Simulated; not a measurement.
A structure of In2O3 (bixbyite start, 80-atom cell) (held in this type by symmetry, stable or not) off equilibrium:

```xyz
80
Lattice="10.3000 0.0000 0.0000 0.0000 10.3000 0.0000 0.0000 0.0000 10.3000" Properties=species:S:1:pos:R:3 pbc="T T T"
In     7.7250     2.5750     2.5750
In     2.5750     7.7250     7.7250
In     2.5750     2.5750     2.5750
In     7.7250     7.7250     7.7250
In     2.5750     7.7250     2.5750
In     7.7250     2.5750     7.7250
In     2.5750     2.5750     7.7250
In     7.7250     7.7250     2.5750
In    10.3000     2.5750     4.8080
In     5.1500     7.7250     9.9580
In     0.3420     5.1500     2.5750
In     5.4920     0.0000     7.7250
In     4.8080     5.1500     7.7250
In     9.9580     0.0000     2.5750
In     2.5750     0.3420     5.1500
In     7.7250     5.4920     0.0000
In     7.7250     4.8080     5.1500
In     2.5750     9.9580     0.0000
In     0.0000     7.7250     0.3420
In     5.1500     2.5750     5.4920
In     0.3420     0.0000     7.7250
In     5.4920     5.1500     2.5750
In     2.5750     4.8080     0.0000
In     7.7250     9.9580     5.1500
In     4.8080     0.0000     2.5750
In     9.9580     5.1500     7.7250
In     7.7250     0.3420     0.0000
In     2.5750     5.4920     5.1500
In     5.1500     2.5750     0.3420
In     0.0000     7.7250     5.4920
In     5.1500     7.7250     4.8080
In     0.0000     2.5750     9.9580
O      3.5751     6.3530     9.1722
O      8.7251     1.2030     4.0221
O      1.1279     3.5751     1.2030
O      6.2778     8.7251     6.3530
O      9.1722     1.5749     1.2030
O      4.0221     6.7249     6.3530
O      6.2778     1.5749     9.0970
O      1.1279     6.7249     3.9470
O      4.0221     3.5751     9.0970
O      9.1722     8.7251     3.9470
O      1.2030     1.1279     3.5751
O      6.3530     6.2778     8.7251
O      9.0970     4.0221     3.5751
O      3.9470     9.1722     8.7251
O      3.5751     3.9470     6.2778
O      8.7251     9.0970     1.1279
O      1.1279     1.5749     6.3530
O      6.2778     6.7249     1.2030
O      3.9470     4.0221     1.5749
O      9.0970     9.1722     6.7249
O      6.2778     3.5751     3.9470
O      1.1279     8.7251     9.0970
O      9.1722     3.5751     6.3530
O      4.0221     8.7251     1.2030
O      4.0221     1.5749     3.9470
O      9.1722     6.7249     9.0970
O      6.3530     1.1279     1.5749
O      1.2030     6.2778     6.7249
O      3.9470     6.2778     3.5751
O      9.0970     1.1279     8.7251
O      6.3530     9.1722     3.5751
O      1.2030     4.0221     8.7251
O      1.5749     3.9470     4.0221
O      6.7249     9.0970     9.1722
O      1.5749     9.0970     6.2778
O      6.7249     3.9470     1.1279
O      1.2030     9.1722     1.5749
O      6.3530     4.0221     6.7249
O      9.0970     6.2778     1.5749
O      3.9470     1.1279     6.7249
O      3.5751     1.2030     1.1279
O      8.7251     6.3530     6.2778
O      3.5751     9.0970     4.0221
O      8.7251     3.9470     9.1722
O      1.5749     1.2030     9.1722
O      6.7249     6.3530     4.0221
O      1.5749     6.3530     1.1279
O      6.7249     1.2030     6.2778
```

Method: PBE (plane waves to 420 eV, PAW). No spin–orbit coupling. Its k-point mesh 2×2×2 shifted by 0.5, 0.5, 0.5, Fermi–Dirac width 0.01 eV.

Task: What forces act on the atoms (eV/Å, in the order given), and what is the pressure?

Result: 
```tsv
atom	Fx	Fy	Fz
In1	0.000	0.000	0.000
In2	0.000	0.000	0.000
In3	0.000	0.000	0.000
In4	0.000	0.000	0.000
In5	0.000	0.000	0.000
In6	0.000	0.000	0.000
In7	0.000	0.000	0.000
In8	0.000	0.000	0.000
In9	0.000	0.000	-0.029
In10	0.000	0.000	-0.029
In11	0.029	0.000	0.000
In12	0.029	0.000	0.000
In13	-0.029	0.000	0.000
In14	-0.029	0.000	0.000
In15	0.000	0.029	0.000
In16	0.000	0.029	0.000
In17	0.000	-0.029	0.000
In18	0.000	-0.029	0.000
In19	0.000	0.000	0.029
In20	0.000	0.000	0.029
In21	0.029	0.000	0.000
In22	0.029	0.000	0.000
In23	0.000	-0.029	0.000
In24	0.000	-0.029	0.000
In25	-0.029	0.000	0.000
In26	-0.029	0.000	0.000
In27	0.000	0.029	0.000
In28	0.000	0.029	0.000
In29	0.000	0.000	0.029
In30	0.000	0.000	0.029
In31	0.000	0.000	-0.029
In32	0.000	0.000	-0.029
O33	-0.161	0.189	-0.129
O34	-0.161	0.189	-0.129
O35	0.129	-0.161	0.189
O36	0.129	-0.161	0.189
O37	-0.129	0.161	0.189
O38	-0.129	0.161	0.189
O39	0.129	0.161	-0.189
O40	0.129	0.161	-0.189
O41	-0.129	-0.161	-0.189
O42	-0.129	-0.161	-0.189
O43	0.189	0.129	-0.161
O44	0.189	0.129	-0.161
O45	-0.189	-0.129	-0.161
O46	-0.189	-0.129	-0.161
O47	-0.161	-0.189	0.129
O48	-0.161	-0.189	0.129
O49	0.129	0.161	0.189
O50	0.129	0.161	0.189
O51	-0.189	-0.129	0.161
O52	-0.189	-0.129	0.161
O53	0.129	-0.161	-0.189
O54	0.129	-0.161	-0.189
O55	-0.129	-0.161	0.189
O56	-0.129	-0.161	0.189
O57	-0.129	0.161	-0.189
O58	-0.129	0.161	-0.189
O59	0.189	0.129	0.161
O60	0.189	0.129	0.161
O61	-0.189	0.129	-0.161
O62	-0.189	0.129	-0.161
O63	0.189	-0.129	-0.161
O64	0.189	-0.129	-0.161
O65	0.161	-0.189	-0.129
O66	0.161	-0.189	-0.129
O67	0.161	-0.189	0.129
O68	0.161	-0.189	0.129
O69	0.189	-0.129	0.161
O70	0.189	-0.129	0.161
O71	-0.189	0.129	0.161
O72	-0.189	0.129	0.161
O73	-0.161	0.189	0.129
O74	-0.161	0.189	0.129
O75	-0.161	-0.189	-0.129
O76	-0.161	-0.189	-0.129
O77	0.161	0.189	-0.129
O78	0.161	0.189	-0.129
O79	0.161	0.189	0.129
O80	0.161	0.189	0.129
```

Pressure: -0.35 GPa.
